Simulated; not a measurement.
## A computed series for BaAg2GeS4: response to strain

The reference is BaAg2GeS4 (space group I-42m, No. 121; a = 6.726 Å, c = 8.050 Å). Axes: x, y, z lie along a, b, c of the conventional cell.

Strains are applied to the cell and any free atomic positions relax.

The values are results of DFT with PBEsol, PAW potentials and a 420 eV plane-wave cutoff, no spin-orbit coupling, not measurements.

Notes on the quantities. energy relative to the base: free energy F; pressure: mean of the normal stresses, compression positive.

```json
[
 {"change": "base", "largest internal atomic displacement": "–", "energy relative to the base": "0 meV/atom", "pressure": "0.00 GPa"},
 {"change": "tensor shear ε_xz = +0.80 %", "largest internal atomic displacement": "0.019 Å", "energy relative to the base": "+0.3 meV/atom", "pressure": "0.00 GPa"},
 {"change": "tensor shear ε_xz = +1.60 %", "largest internal atomic displacement": "0.037 Å", "energy relative to the base": "+1.3 meV/atom", "pressure": "-0.01 GPa"},
 {"change": "tensor shear ε_xz = +2.00 %", "largest internal atomic displacement": "0.050 Å", "energy relative to the base": "+2.0 meV/atom", "pressure": "-0.01 GPa"},
 {"change": "tensor shear ε_xz = +1.20 %", "largest internal atomic displacement": "0.028 Å", "energy relative to the base": "+0.7 meV/atom", "pressure": "0.00 GPa"},
 {"change": "tensor shear ε_xz = +0.40 %", "largest internal atomic displacement": "–", "energy relative to the base": "+0.1 meV/atom", "pressure": "0.00 GPa"}
]
```

No phonon test of stability was made.
